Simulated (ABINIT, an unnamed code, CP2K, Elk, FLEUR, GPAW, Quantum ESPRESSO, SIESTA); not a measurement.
## One structure in several programs: Cu3N (Pm-3m, 4 atoms in the cell)

Self-consistent single point.

```xyz
4
Lattice="3.8361 0.0000 0.0000 0.0000 3.8361 0.0000 0.0000 0.0000 3.8361" Properties=species:S:1:pos:R:3 pbc="T T T"
Cu     0.0000     0.0000     1.9180
Cu     1.9180     0.0000     0.0000
Cu     0.0000     1.9180     0.0000
N      0.0000     0.0000     0.0000
```

All programs got the same cell, k-point mesh and kind of occupations (in the unnamed code's words: kpoints.mp_grid.grid = 7 7 7; scf.occupations.method = gaussian; scf.occupations.width = 0.02 Ry); potentials, basis and cutoffs are each program's usual ones.

```json
[
 {"code": "GPAW", "model": "PBE, GPAW PAW datasets PBE (gpaw-data 1.0.1)", "pressure (GPa)": "–", "gap on the mesh (eV)": "1.017", "k-points": "20", "cutoff": "900 eV"},
 {"code": "ABINIT", "model": "PBE, PAW (JTH v2.0 PBE PAW)", "pressure (GPa)": "-1.07", "gap on the mesh (eV)": "1.001", "k-points": "20", "cutoff": "816 eV"},
 {"code": "Quantum ESPRESSO", "model": "PBE, SSSP 1.1.2 precision (PBE) pseudopotentials", "pressure (GPa)": "-2.25", "gap on the mesh (eV)": "1.042", "k-points": "20", "cutoff": "75 Ry"},
 {"code": "unnamed code", "model": "PBE, PAW files", "pressure (GPa)": "-1.02", "gap on the mesh (eV)": "–", "k-points": "20", "cutoff": "default"},
 {"code": "SIESTA", "model": "GGA PBE, numerical atomic orbitals TZP, PseudoDojo PBE standard norm-conserving potentials (rewritten from UPF to PSML)", "pressure (GPa)": "-0.91", "gap on the mesh (eV)": "1.094", "k-points": "172", "cutoff": "grid 350 Ry"},
 {"code": "FLEUR", "model": "PBE, all-electron FLAPW (FLEUR), scalar-relativistic valence", "pressure (GPa)": "–", "gap on the mesh (eV)": "1.009", "k-points": "20", "cutoff": "Kmax 4.7 1/bohr"},
 {"code": "Elk", "model": "PBE, all-electron FP-LAPW, Elk's shipped species files, APW+lo basis with extra local orbitals", "pressure (GPa)": "–", "gap on the mesh (eV)": "1.039", "k-points": "20", "cutoff": "rgkmax 8"},
 {"code": "CP2K", "model": "PBE, GPW, DZVP-MOLOPT-SR-GTH basis, GTH-PBE potentials (GTH_POTENTIALS)", "pressure (GPa)": "1.53", "gap on the mesh (eV)": "1.110", "k-points": "172", "cutoff": "grid 600 Ry"}
]
```

A dash marks a value that a program does not give, or that is left out as unsure.

No gap is tabulated for the unnamed code: it is not read from that output, or partly filled or unconverged empty levels leave it unsure.

Gaps are read on the mesh. Another mesh or the band path gives a smaller gap, so these values are not converged in the mesh.

The spread over the programs that give each value: pressure within 3.78 GPa; gap on the mesh within 0.109 eV.

The starting cell comes from a database of computed structures (which also holds hypothetical and non-ambient phases and stackings), without a prior relaxation at this level. Its lattice was rescaled by a random factor within 2.5 % of one. On the unnamed code's run: Spin polarisation is off. A gap is left out here, as mesh or smearing make it unsure.

### Question
Why do the programs differ, and what cannot be compared?

### Answer
Differences of this kind can come from the potentials, where these differ, and from what each basis and cutoff leave unconverged. The valence holds different numbers of electrons (GPAW 38, ABINIT 62, Quantum ESPRESSO 62, the unnamed code 62, SIESTA 62, FLEUR 38, CP2K 38). The zero of total energies and Fermi levels follows the potentials and each program's conventions, so they are not compared here. SIESTA and CP2K use small atom-centred bases, whose incompleteness enters pressures, forces and empty levels differently from a plane-wave cutoff. FLEUR and Elk treat all electrons, but the usual bases taken here (sphere radii, linearisation, local orbitals, empty states) were not tested for convergence, so the values are no reference for the others. The unnamed code's pressure is given at a fixed set of plane waves, as the other plane-wave codes print theirs; with its correction for the finite basis it is -0.81 GPa (the shift of 0.21 GPa shows how far the cutoff is from converged). The unnamed code's smearing width was typed in Ry to four decimals, and matches the others to well under one per cent. The pressure of GPAW is left out: its cutoff lies under the one at which its stress was checked. The programs reduce the same mesh by symmetry to different extents, which changes the work and not the result. In the pressure, Quantum ESPRESSO (by 1.18) and CP2K (by 2.60) lie more than 1 GPa from the median of the plane-wave programs.

Keys are those of the unnamed code.
